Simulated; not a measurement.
Substrate model: C(100) 2x1 dimer surface, 2 rows of 3 dimers, 6 layers, bottom layer H-capped and fixed; cell 10.1 x 7.5 Å; about 4 Å thick over the host's atoms, 24 atoms held. Level of theory: PBE-D3(BJ) (plane waves to 420 eV, PAW). Sampling: 1x2x1 k points. The slab states were run without spin polarisation. Results hold for this slab, coverage and mesh. No zero-point or entropy terms are included. Each state was relaxed from one prepared geometry.

One C2H4 a cell is brought to C(100)-2x1. Relaxed result near the molecule:

```csv
atom,x (Å),y (Å),z (Å)
C(1),2.580,0.630,6.278
C(15),2.575,3.144,6.276
C(29),2.580,5.658,6.279
C(42),6.223,0.629,6.279
C(56),6.227,3.144,6.277
C(70),6.223,5.658,6.279
C(a0),3.715,3.119,8.928
C(a1),5.054,3.122,8.929
H(a2),3.138,4.044,8.952
H(a3),3.144,2.189,8.935
H(a4),5.625,4.051,8.952
H(a5),5.629,2.195,8.935
```

Problem. What is the adsorption energy against the free C2H4 and the slab before, and how much of it is dispersion?

Solution. -0.29 eV (negative: bound); the D3 term gives -0.28 eV of it. This is a physisorbed state: the molecule lies intact over the trough between the dimer rows, with no bond to the surface. The value is not that of the chemisorbed [2+2] cycloadduct on a dimer, which this relaxation did not reach. The molecule's closest contacts to the rest of the cell: H(a2)...C(15) 2.88 Å, H(a3)...C(15) 2.88 Å, H(a5)...C(56) 2.89 Å.
